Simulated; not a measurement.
DFT, PBE, plane waves, the program's default PAW files: FeBiO3 (from the phase in space group 161, mp-23501) (O6Fe2Bi2), 10 atoms, spin-polarised from a ferromagnetic start (4 μB on Fe). Basis and mesh were picked for this test and aren't claimed converged.

| Property | Value |
|---|---|
| cell | 5.65, 5.65, 5.65 Å; 59.3, 59.3, 59.3° |
| task | single point |
| k mesh | 6×6×6 |
| hamiltonian.xc | pbe |
| kind of files | paw |
| scf.occupations.method | fermi_dirac |
| scf.occupations.width | 0.05 eV |
| output.forces | true |
| magnetization.spin_polarized | true |
| binding of workers (--pin) | off |
| k-point pools (--kpoint-pools) | 1 |
| memory maximum (--max-ram) | 8GiB |
| accuracy | medium (default) |
| basis.precision | auto (default) |
| basis.xc_grid | 2 (default) |
| scf.mixing.algorithm | auto (default) |
| scf.mixing.preconditioner | auto (default) |
| scf.convergence.dr2_threshold | 1e-07 (default) |
| scf.lower_state_search | light (default) |
| k-points after symmetry (for each spin) | 32 |
| bands at the start | 64 |
| electrons | 98 |
| plane waves at Γ | 2433 |
| cutoff (eV) | 420 |
| FFT grid | 40×40×40 |
| symmetry operations | 6 |

One run each.

All on 4 threads. Base settings, kept where nothing else is said: scf.eigensolver.kind = auto (default), scf.eigensolver.mixed_precision = false (default), scf.eigensolver.cushion = auto (default), scf.eigensolver.full_accuracy = false (default), scf.algorithm = auto (default) (scf.eigensolver.max_subspace_factor, scf.eigensolver.real_solve not set). The settings tried:
- scf.eigensolver.kind = davidson, scf.eigensolver.mixed_precision = true
- scf.eigensolver.full_accuracy = true
- scf.eigensolver.kind = davidson, scf.eigensolver.max_subspace_factor = 2
- the base settings
- scf.eigensolver.kind = davidson, scf.eigensolver.max_subspace_factor = 6
- scf.algorithm = direct_min
- scf.eigensolver.mixed_precision = true
- scf.eigensolver.kind = davidson
- scf.eigensolver.real_solve = false
- scf.algorithm = density_mixing
- scf.eigensolver.kind = davidson, scf.eigensolver.cushion = true

### Question
Name the extremes by applications of H to a band: fewest, most, and any that don't converge.

### Answer
Fewest applications of H to a band, with those close behind: scf.eigensolver.real_solve = false (105184); the base settings (105255); scf.algorithm = density_mixing (105255). Most among those that reach the base run's result: scf.algorithm = direct_min (330504); scf.eigensolver.full_accuracy = true (321803). All converged.

| setting | applications of H to a band | SCF iterations (all cycles of the run, searches included) | end |
|---|---|---|---|
| scf.eigensolver.real_solve = false | 105184 | 14 | converged |
| the base settings | 105255 | 14 | converged |
| scf.algorithm = density_mixing | 105255 | 14 | converged |
| scf.eigensolver.kind = davidson | 159839 | 14 | converged |
| scf.eigensolver.kind = davidson, scf.eigensolver.max_subspace_factor = 6 | 159839 | 14 | converged |
| scf.eigensolver.kind = davidson, scf.eigensolver.cushion = true | 176723 | 15 | converged |
| scf.eigensolver.kind = davidson, scf.eigensolver.max_subspace_factor = 2 | 185949 | 16 | converged |
| scf.eigensolver.kind = davidson, scf.eigensolver.mixed_precision = true | 191587 | 14 | converged |
| scf.eigensolver.mixed_precision = true | 191587 | 14 | converged |
| scf.eigensolver.full_accuracy = true | 321803 | 14 | converged |
| scf.algorithm = direct_min | 330504 | 12 | converged |

An iteration's cost differs between solvers, so these counts don't give the time.

Keys are those of the program.
